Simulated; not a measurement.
Worked example: self-consistent single point of TiCdO₃ (R-3, 10 atoms in the cell) in the unnamed code.

Method: PBEsol, default PAW files made with PBE (plane waves; the unnamed code).

```
TiCdO3
1.0
    2.62995     1.51840     4.96848
   -2.62995     1.51840     4.96848
    0.00000    -3.03680     4.96848
Ti Cd O
2 2 6
Direct
  0.84995   0.84995   0.84995
  0.15005   0.15005   0.15005
  0.63682   0.63682   0.63682
  0.36318   0.36318   0.36318
  0.80451   0.43770   0.03581
  0.19549   0.56230   0.96419
  0.03581   0.80451   0.43770
  0.96419   0.19549   0.56230
  0.43770   0.03581   0.80451
  0.56230   0.96419   0.19549
```

Reference input (self-consistent single point, DFT, PBEsol, plane waves, default PAW files made with PBE): basis.ecutwfc = 420 eV; kpoints.mp_grid.grid = 4 4 4; hamiltonian.xc = pbesol; hamiltonian.pseudopotentials = {kind: paw} (the program's default PAW files); scf.occupations.method = fixed. This run's input differs from it in these lines:

Unnamed-code input:
```diff
@@ -17,3 +17,3 @@
 basis:
-  ecutwfc: 420.0 eV
+  ecutwfc: 335.0 eV
 kpoints:
```

Output (repeated stretches shortened):

```
SCF iter   1: F=—  HF=-24688.146264 eV  |F-HF|=—  |Δ(HF+E_count)|=         —  Δρ=2.42e-2  dr2=5.08e-1  ethr=1.77e-3  ⟨swp⟩=4.0  Hψ=2419  notcnv=0  defer=54
all-band conjugate gradients solve this SCF's bands
preconditioner: auto → Resta (q_TF=auto, 2.650 Å⁻¹)
SCF iter   2: F=—  HF=-24688.051600 eV  |F-HF|=—  |Δ(HF+E_count)|=   9.47e-2  Δρ=9.08e-3  dr2=9.60e-2  ethr=5.08e-4  ⟨swp⟩=2.2  Hψ=1486  notcnv=0  defer=88
   [... lines left out ...]
SCF iter   5: F=—  HF=-24688.037373 eV  |F-HF|=—  |Δ(HF+E_count)|=   3.83e-4  Δρ=1.20e-4  dr2=2.06e-5  ethr=3.74e-7  ⟨swp⟩=2.0  Hψ=1027  notcnv=0  defer=75
SCF iter   6: F=—  HF=-24688.037411 eV  |F-HF|=—  |Δ(HF+E_count)|=   3.78e-5  Δρ=3.61e-5  dr2=1.51e-6  ethr=2.06e-8  ⟨swp⟩=2.0  Hψ=1387  notcnv=0  defer=49
SCF iter   7: F=—  HF=-24688.037412 eV  |F-HF|=—  |Δ(HF+E_count)|=   9.81e-7  Δρ=1.10e-5  dr2=1.97e-7  ethr=1.51e-9  ⟨swp⟩=2.2  Hψ=1240  notcnv=0  defer=49
SCF iter   8: F=-24688.037412 eV  HF=-24688.037412 eV  |F-HF|=1.02e-8  |Δ(HF+E_count)|=   5.16e-8  Δρ=6.24e-6  dr2=4.51e-8  ethr=1.00e-10  ⟨swp⟩=10.4  Hψ=3426  notcnv=0
SCF 1 converged in 8 iterations: F = -24688.037412 eV  dr2 = 4.51e-8
Free energy (F): -24688.037412 eV
Internal energy: -24688.037412 eV  (E = F + TS)
E sigma→0 (E₀):  -24688.037412 eV
Fermi energy:    9.391954 eV
--- Forces (eV/Å), atoms counted from 1 ---
  atom   1  Ti     0.00000000    -0.00000000     0.14020866
  atom   2  Ti    -0.00000000     0.00000000    -0.14020866
  atom   3  Cd    -0.00000000     0.00000000    -0.02581125
  atom   4  Cd    -0.00000000    -0.00000000     0.02581125
  atom   5  O      0.06440505    -0.02572509     0.05653974
  atom   6  O     -0.06440505     0.02572509    -0.05653974
  atom   7  O     -0.00992394     0.06863895     0.05653974
  atom   8  O      0.00992394    -0.06863895    -0.05653974
  atom   9  O     -0.05448111    -0.04291386     0.05653974
  atom  10  O      0.05448111     0.04291386    -0.05653974
--- Stress (GPa, compression-positive) ---
       -3.262409       0.000000       0.000000
       -0.000000      -3.262409      -0.000000
       -0.000000      -0.000000      -2.865753
  P = ⅓ Tr σ = -3.1302 GPa (-31.302 kbar)
  The stress holds the Pulay correction. Without it, at fixed plane waves, as pw.x and ABINIT print it: P = -14.0215 GPa
```

The run converged in 8 iterations. Against the reference run the free energy rises by 101 meV/atom, the pressure hardly changes (-3.06 to -3.13 GPa), the largest force goes from 0.085 to 0.140 eV/Å and the gap on the mesh moves little (2.997 to 2.991 eV).

The starting cell comes from a database of computed structures (which also holds hypothetical and non-ambient phases and stackings), without a prior relaxation at this level. The unnamed code's pressure includes its estimate of the finite-basis (Pulay) stress. Without the estimate this run gives -14.02 GPa. The cutoff lies below the one recommended for these files.
